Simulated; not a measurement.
For CdS (Fm-3m, No. 225, 4 atoms in the cell; start mp-1181862; rocksalt, the high-pressure phase, here at zero pressure; at ambient pressure wurtzite is stable), PBEsol (plane waves, PAW) gives:

* **lattice parameter a**: 5.397 Å
* **bulk modulus**: 84.3 GPa
* **cohesive energy**: 2.84 eV/atom
* **band gap**: 0.13 eV

Task: What does r²SCAN (PAW) give for the same quantities?

Result: 
- lattice constant a: 5.454 Å (grows by 1.1 %)
- bulk modulus: 82.5 GPa (falls by 2.1 %)
- cohesive energy: 2.74 eV/atom (falls by 0.10 eV/atom)
- band gap: 0.75 eV (rises by 0.62 eV)

Changes are worked out from the printed values.

Unless a cell is named, each level is at its own relaxed cell (PBEsol 19.65, r²SCAN 20.27 Å³/atom).

Levels without +SOC have no spin–orbit coupling; where heavier elements are present it shifts gaps, mostly down, and can invert bands. Density-functional gaps are differences of (generalised) Kohn–Sham levels.

Caveats: the bulk modulus is −V dP/dV from two relaxed cells at ±2 % in volume (PBEsol, r²SCAN); the relaxation could not lower the start's symmetry, so the cell can be a saddle point above a distorted one (PBEsol, r²SCAN). The program's density-functional and Hartree–Fock values are scalar-relativistic unless marked +SOC, with PAW data made under PBE.

A start named mp-… is a Materials Project structure, which need not be a measured phase.
